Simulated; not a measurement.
# Generalised stacking-fault line: InSb (zinc blende), {110} plane, cut in the gap of 2.35 Å between InSb and InSb layers, slip along 1/2<110>

These are PBE (plane waves to 420 eV, PAW) values and carry that method's errors.

One fault in a tilted periodic cell of 6 layers (14.075 Å high, held); atoms relax along the normal alone, which with the held height raises the peaks somewhat. Slip vector 4.692 Å long. k-points: Γ-centred 4×6×2 mesh; occupations: Fermi-Dirac, 0.050 eV; spin polarisation not allowed. Scalar-relativistic, no spin-orbit coupling.

(fraction of slip, γ (mJ/m²)): (0.000, 0); (0.056, 12); (0.111, 48); (0.167, 109); (0.222, 195); (0.278, 303); (0.333, 425); (0.389, 548); (0.444, 650); (0.500, 693); (0.556, 649); (0.611, 544); (0.667, 419); (0.722, 295); (0.778, 186); (0.833, 99); (0.889, 38); (0.944, 2)

The highest fault energy on the line is 693 mJ/m² at 0.50 of the slip and the inner minima (faults that can rest on this line) is none on the points computed. The steepest rise (ideal shear stress of rigid slip, from neighbouring points) is 4.7 GPa and the pressure of the held cell at the peak comes out as -0.78 GPa.
